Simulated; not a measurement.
# A computed series for CdSe: element substitutions

The reference is CdSe in the zinc blende structure (space group F-43m, No. 216).

```
CELL_PARAMETERS angstrom
      0.00000     3.06664     3.06664
      3.06664     0.00000     3.06664
      3.06664     3.06664     0.00000
ATOMIC_POSITIONS crystal
  Se 0.75000 0.75000 0.75000
  Cd 0.00000 0.00000 0.00000
```

Each row replaces one element on all its sites; cell and atoms are relaxed.

The values are results of r2SCAN (PAW, spin-orbit coupling left out), not measurements.

```
case     band gap  volume per atom
-------  --------  ---------------
base      1.04 eV         28.84 Å³
Se → Ru      zero         25.98 Å³
Se → Br      zero         38.71 Å³
Se → Os      zero         26.37 Å³
Se → S    1.54 eV         25.38 Å³
```

With Os present, leaving out spin-orbit coupling can change the band edges. Stability against distortions was not tested. As relaxed here, CdRu, CdBr and CdOs are hypothetical phases, not in the database extracts checked. The final runs are not spin-polarised. An odd electron count without spin: CdBr. CdRu and CdOs have a high density of states at the Fermi level and may be magnetic at this level.
